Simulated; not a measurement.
System: ZrO₂ (Pca2₁, No. 29). Method: LDA (plane waves, PAW).

Run with plane-wave cutoff 500 eV, 8×8×8 k mesh, gaussian smearing 0.02 eV, scalar-relativistic PAW data made under PBE.

Cell (relaxed at this level):

```
ZrO2
1.0
    5.21335     0.00000     0.00000
    0.00000     5.01520     0.00000
    0.00000     0.00000     5.02992
Zr O
4 8
Direct
  0.03151   0.73230   0.74655
  0.96849   0.26770   0.24655
  0.46849   0.73230   0.24655
  0.53151   0.26770   0.74655
  0.23422   0.46055   0.49962
  0.76578   0.53945   0.99962
  0.26578   0.46055   0.99962
  0.73422   0.53945   0.49962
  0.36798   0.92828   0.60983
  0.63202   0.07172   0.10983
  0.13202   0.92828   0.10983
  0.86798   0.07172   0.60983
```

Problem. Give the computed band gap.

Solution. 
* **band gap**: 3.89 eV (on the SCF k mesh)

Spin–orbit coupling is not included.

The computed numbers hold no vibrational or temperature effects.

It cost around 16 core-minutes (rough) of CPU time.
